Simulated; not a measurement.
Consider ZnS (space group R3m, No. 160; a = 3.784 Å, c = 27.900 Å (hexagonal axes)).

Method: PBEsol, spin-orbit coupling left out.

For the base:

| Property | Value |
|---|---|
| Gap between the host's bands | 2.13 eV |

Modification: hole doping at 1.0×10^22 cm⁻³ (1.15 per cell), with a uniform compensating background at fixed cell and a 300 K Fermi–Dirac width.

Q: Estimate the effect on the gap between the host's bands and Fermi level from band edge.

A: The gap between the host's bands rises by 0.274 eV (2.13 eV → 2.41 eV); the Fermi level relative to the doped band's edge (positive inside the band; to 0.05 eV) amounts to +0.70 eV.

Carriers are added with a uniform compensating background; total energy and stress of such cells depend on the potential's zero and are not compared; many-body gap narrowing is missing at this level. Whether these cells are dynamically stable was not tested. This is not the structure that ZnS has at room temperature and ambient pressure.
